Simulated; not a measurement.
**TaS2 (P6₃/mmc, No. 194; undistorted form, which takes a superstructure on cooling): properties by level of theory**

```tsv
level (code)	lattice constant a (Å)	c axis length (Å)
LDA	3.270	11.552
PBEsol	3.294	12.094
PBE-D3(BJ)	3.301	11.737
```

The program's density-functional and Hartree–Fock values are scalar-relativistic unless marked +SOC, with PAW data made under PBE.

The computed numbers hold no vibrational or temperature effects.

The program is a quantum-chemistry and plane-wave code.
